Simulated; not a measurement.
# Unnamed-code run on ZnS (P6_3mc, 20 atoms in the cell): self-consistent single point

Computed with LDA (PW92), PAW files made with PBE (plane waves; the unnamed code).

Input as run:

Unnamed-code input:
```yaml
crystal:
  lattice:
    - [3.750210, 0.000000, 0.000000]
    - [-1.875105, 3.247777, 0.000000]
    - [0.000000, 0.000000, 30.675264]
  atoms:
    - { symbol: Zn, position_ang: [1.875107, 1.082591, 6.135053] }
    - { symbol: Zn, position_ang: [-0.000002, 2.165186, 21.472685] }
    - { symbol: Zn, position_ang: [0.000000, 0.000000, 24.540211] }
    - { symbol: Zn, position_ang: [0.000000, 0.000000, 9.202579] }
    - { symbol: Zn, position_ang: [1.875107, 1.082591, 27.607738] }
    - { symbol: Zn, position_ang: [-0.000002, 2.165186, 12.270106] }
    - { symbol: Zn, position_ang: [-0.000002, 2.165186, 3.070594] }
    - { symbol: Zn, position_ang: [1.875107, 1.082591, 18.408226] }
    - { symbol: Zn, position_ang: [0.000000, 0.000000, 0.003068] }
    - { symbol: Zn, position_ang: [0.000000, 0.000000, 15.340700] }
    - { symbol: S, position_ang: [1.875107, 1.082591, 8.432630] }
    - { symbol: S, position_ang: [-0.000002, 2.165186, 23.770262] }
    - { symbol: S, position_ang: [0.000000, 0.000000, 2.300645] }
    - { symbol: S, position_ang: [0.000000, 0.000000, 17.638277] }
    - { symbol: S, position_ang: [1.875107, 1.082591, 20.705803] }
    - { symbol: S, position_ang: [-0.000002, 2.165186, 5.368171] }
    - { symbol: S, position_ang: [0.000000, 0.000000, 26.837788] }
    - { symbol: S, position_ang: [0.000000, 0.000000, 11.500156] }
    - { symbol: S, position_ang: [-0.000002, 2.165186, 14.573818] }
    - { symbol: S, position_ang: [1.875107, 1.082591, 29.911450] }
kpoints:
  mp_grid:
    grid: [6, 6, 1]
hamiltonian:
  xc: lda
  pseudopotentials:
    paw: { folder: ./paw }
    kind: paw
scf:
  occupations:
    method: gaussian
    width: 0.02
output:
  forces: true
  eigenvalues: true
  stress: true
```

The program printed (abridged):

```
WARN the atoms were moved onto the symmetric positions of the space group found under crystal.symmetry.tolerance 1.0e-5 (fractional …
WARN basis.ecutwfc = 420 eV, the default
WARN dft: RAYON_NUM_THREADS=1 ignored (pool sized by the plan → 1); use --threads N
Pseudopotentials: kind: paw
Pseudopotential: Zn, paw, valence charge 12
Pseudopotential: S, paw, valence charge 6
Crystal: 20 atoms, lattice volume = 373.620 Å³
Basis set: ecut = 420 eV, 7327 PW (Γ)
Bands: 110, of which v1, the nominal top of the filled ones, is band 90 counted from 1 (89 counted from 0)
Symmetry: 12 space group operations
Space group: P63mc (ITA 186), of the structure as read, at distance tolerance 7.2e-5 Å
k-points: 7 of 36
PAW frozen core: Zn, regenerated for the run's functional, and the local potential with it
PAW frozen core: S, regenerated for the run's functional, and the local potential with it
Initial density: superposition of atomic densities (chi_scale 0.1, normalization cell, long waves kept (reshape's long-wave potential 0.00 eV rms))
Initial wavefunctions: pseudopotential atomic-orbital guess
Eigensolver: davidson
Functional: x = slater, c = lda
SCF iter   1: F=—  HF=-41175.435311 eV  |F-HF|=—  |Δ(HF+E_count)|=         —  Δρ=3.81e-2  dr2=3.37e0  ethr=3.10e-3  ⟨swp⟩=7.9  Hψ=3801  notcnv=0  defer=26
all-band conjugate gradients solve this SCF's bands
preconditioner: auto → Resta (q_TF=auto, 2.416 Å⁻¹)
SCF iter   2: F=—  HF=-41174.631718 eV  |F-HF|=—  |Δ(HF+E_count)|=   8.04e-1  Δρ=1.58e-2  dr2=7.45e-1  ethr=1.87e-3  ⟨swp⟩=2.0  Hψ=1396  notcnv=0  defer=99
SCF iter   3: F=—  HF=-41174.452754 eV  |F-HF|=—  |Δ(HF+E_count)|=   1.79e-1  Δρ=9.01e-3  dr2=2.20e-1  ethr=4.14e-4  ⟨swp⟩=2.0  Hψ=1272  notcnv=0  defer=99
SCF iter   4: F=—  HF=-41174.389766 eV  |F-HF|=—  |Δ(HF+E_count)|=   6.30e-2  Δρ=3.02e-3  dr2=2.07e-2  ethr=1.22e-4  ⟨swp⟩=2.0  Hψ=1490  notcnv=0  defer=99
SCF iter   5: F=—  HF=-41174.390341 eV  |F-HF|=—  |Δ(HF+E_count)|=   5.75e-4  Δρ=4.66e-4  dr2=8.33e-4  ethr=1.15e-5  ⟨swp⟩=2.0  Hψ=1258  notcnv=0  defer=99
SCF iter   6: F=—  HF=-41174.390584 eV  |F-HF|=—  |Δ(HF+E_count)|=   2.42e-4  Δρ=1.95e-4  dr2=1.40e-4  ethr=4.63e-7  ⟨swp⟩=2.0  Hψ=1091  notcnv=0  defer=99
SCF iter   7: F=—  HF=-41174.390651 eV  |F-HF|=—  |Δ(HF+E_count)|=   6.70e-5  Δρ=1.80e-4  dr2=5.86e-5  ethr=7.77e-8  ⟨swp⟩=2.0  Hψ=1231  notcnv=0  defer=99
SCF iter   8: F=—  HF=-41174.390795 eV  |F-HF|=—  |Δ(HF+E_count)|=   1.44e-4  Δρ=2.69e-5  dr2=1.53e-6  ethr=3.25e-8  ⟨swp⟩=2.0  Hψ=1231  notcnv=0  defer=99
SCF iter   9: F=—  HF=-41174.390798 eV  |F-HF|=—  |Δ(HF+E_count)|=   3.13e-6  Δρ=1.62e-5  dr2=5.07e-7  ethr=8.52e-10  ⟨swp⟩=3.0  Hψ=1556  notcnv=0  defer=99
SCF iter  10: F=-41174.390798 eV  HF=-41174.390798 eV  |F-HF|=7.93e-9  |Δ(HF+E_count)|=   1.63e-7  Δρ=2.22e-6  dr2=1.70e-8  ethr=5.56e-11  ⟨swp⟩=14.3  Hψ=4978  notcnv=0
SCF 1 converged in 10 iterations: F = -41174.390798 eV  dr2 = 1.70e-8
SCF converged after 10 iterations
Free energy (F): -41174.390798 eV
Harris-Foulkes:  -41174.390798 eV  (|F-HF|=7.93e-9)
Internal energy: -41174.390798 eV  (E = F + TS)
E sigma→0 (E₀):  -41174.390798 eV
Fermi energy:    7.279310 eV
--- Per-component energies (eV) ---
  E_band       = 74.918244
  E_kinetic    = 2556.693808
  E_local      = -22374.445345  (includes V_loc(G=0)·N_el)
  E_nonlocal   = 8574.781207
  E_hartree    = 8498.853917
  E_xc         = -1667.540677
  E_vxc        = -1356.110234  (∫ρ·V_xc dr)
  E_paw        = -24019.437091  (= ΣΔE_a)
  E_vpaw       = -4323.697365  (= ΣTr[D̂ρ^β])
  E_aug_tail   = -0.002565  (compensation charges beyond the density's cutoff)
  E_ewald      = -12760.397464
  E_core_change = 17.103412  (= ΣΔE_core)
  E_smearing   = -0.000000  (= −TS)
  E_closure    = 0.000000  (closes the sum)
  Σ components = -41174.390798   (vs F -41174.390798, Δ=0.00e0)
--- Forces (eV/Å), atoms counted from 1 ---
  atom   1  Zn     0.00000000     0.00000000     0.00203360
  atom   2  Zn     0.00000000    -0.00000000     0.00203360
  atom   3  Zn    -0.00000000    -0.00000000    -0.00955377
  atom   4  Zn    -0.00000000     0.00000000    -0.00955377
  atom   5  Zn     0.00000000    -0.00000000     0.01416525
  atom   6  Zn    -0.00000000     0.00000000     0.01416525
  atom   7  Zn     0.00000000     0.00000000    -0.01033297
  atom   8  Zn    -0.00000000    -0.00000000    -0.01033297
  atom   9  Zn     0.00000000     0.00000000     0.01537442
  atom  10  Zn     0.00000000    -0.00000000     0.01537442
  atom  11  S      0.00000000    -0.00000000     0.01374696
  atom  12  S      0.00000000     0.00000000     0.01374696
  atom  13  S      0.00000000    -0.00000000     0.00686008
  atom  14  S      0.00000000     0.00000000     0.00686008
  atom  15  S     -0.00000000     0.00000000    -0.00462524
  atom  16  S      0.00000000    -0.00000000    -0.00462524
  atom  17  S      0.00000000     0.00000000    -0.01216005
  atom  18  S      0.00000000    -0.00000000    -0.01216005
  atom  19  S     -0.00000000     0.00000000    -0.01551112
  atom  20  S     -0.00000000    -0.00000000    -0.01551112
  max |Σ_I F_I| component: 5.66e-6 eV/Å
--- Stress (GPa, compression-positive) ---
       -0.433229       0.000000      -0.000000
        0.000000      -0.433229      -0.000000
       -0.000000      -0.000000      -0.549163
  P = ⅓ Tr σ = -0.4719 GPa (-4.719 kbar)
  The stress holds the Pulay correction. Without it, at fixed plane waves, as pw.x and ABINIT print it: P = -0.5324 GPa
--- Band table (eV; the first three rows and the last of 7) ---
  k-point 0: bands = ["-7.3153", "-7.2337", "-7.2262", "-6.9968", "-6.9903", "-6.6734", "-6.6658", "-6.3786", "-6.3699", "-6.2514", "-0.5085", "-0.5038", "-0.4969", "-0.4969", "-0.4955", "-0.4955", "-0.4886", "-0.4886", "-0.4878", "-0.4733", [...]
  k-point 1: bands = ["-7.1098", "-7.0340", "-7.0266", "-6.8145", "-6.8078", "-6.5182", "-6.5108", "-6.2528", "-6.2441", "-6.1393", "-0.5409", "-0.5376", "-0.5119", "-0.5089", "-0.4949", "-0.4634", "-0.4571", "-0.4508", "-0.4496", "-0.4487", [...]
  k-point 2: bands = ["-6.6106", "-6.5549", "-6.5477", "-6.3952", "-6.3877", "-6.1869", "-6.1806", "-6.0107", "-6.0024", "-5.9366", "-0.5738", "-0.5618", "-0.5300", "-0.4992", "-0.4670", "-0.4362", "-0.4037", "-0.3984", "-0.3939", "-0.3840", [...]
  k-point 6: bands = ["-5.9927", "-5.9927", "-5.9852", "-5.9852", "-5.9815", "-5.9815", "-5.9722", "-5.9722", "-5.9660", "-5.9660", "-0.4200", "-0.4200", "-0.3924", "-0.3911", "-0.3911", "-0.3827", "-0.3722", "-0.3722", "-0.3181", "-0.2980", [...]
```

The run converged in 10 iterations.

The starting cell comes from a database of computed structures (which also holds hypothetical and non-ambient phases and stackings), without a prior relaxation at this level. Its lattice was rescaled by a random factor within 2.5 % of one. The unnamed code's pressure includes its estimate of the finite-basis (Pulay) stress.
